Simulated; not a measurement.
Y: response to strain

Start from Y in the hcp (Mg type) structure (space group P6_3/mmc, No. 194; relaxed with 0.1 eV smearing).

```
CELL_PARAMETERS angstrom
      3.65235     0.00000     0.00000
     -1.82617     3.16303     0.00000
      0.00000     0.00000     5.70294
ATOMIC_POSITIONS crystal
  Y  0.66667 0.33333 0.75000
  Y  0.33333 0.66667 0.25000
```

Cartesian axes are those of the cell as printed.

Strains are applied to the cell and any free atomic positions relax.

Level of theory: PBE (plane waves to 420 eV, PAW, without spin-orbit coupling).

Candidates:
(a) tensor shear ε_xz = +0.29 %
(b) tensor shear ε_xz = +1.71 %
(c) tensor shear ε_xz = +1.14 %

Notes on the quantities. energy relative to the base: free energy F.

### Question
Order them by energy relative to the base, highest first.

### Answer
(b) tensor shear ε_xz = +1.71 % (+3.0 meV/atom), (c) tensor shear ε_xz = +1.14 % (+1.3 meV/atom), (a) tensor shear ε_xz = +0.29 % (+0.1 meV/atom)

Whether these cells are dynamically stable was not tested. The final runs are not spin-polarised.

The program is a quantum-chemistry and plane-wave code.
